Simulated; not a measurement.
Base system: C in the diamond structure (space group Fd-3m, No. 227).

```yaml
crystal:
  lattice:
    - [0.00000, 1.78014, 1.78014]
    - [1.78014, 0.00000, 1.78014]
    - [1.78014, 1.78014, 0.00000]
  atoms:
    - { symbol: C, position: [0.00000, 0.00000, 0.00000] }
    - { symbol: C, position: [0.25000, 0.25000, 0.25000] }
```

Cartesian axes are those of the cell as printed.

The values are results of r2SCAN, without spin-orbit coupling, not measurements.

Base values:

```
Quantity                            Result
---------------------  -------------------
Valence-band top at Γ  0.00, 0.00, 0.00 eV
Band gap                           4.36 eV
```

One thing is altered: uniaxial stress, 3 GPa tension along x; all other stress components relax to zero.

Problem. Estimate the effect on the valence-band top at Γ and band gap.

Solution. The valence-band top at Γ (three highest levels, from the VBM) goes from 0.00, 0.00, 0.00 eV to 0.00, 0.00, -0.05 eV; the band gap decreases by 0.04 eV to 4.32 eV.

Load acts through the strain it causes; cell and atoms are relaxed under it. Stability under load was not tested beyond the relaxation.
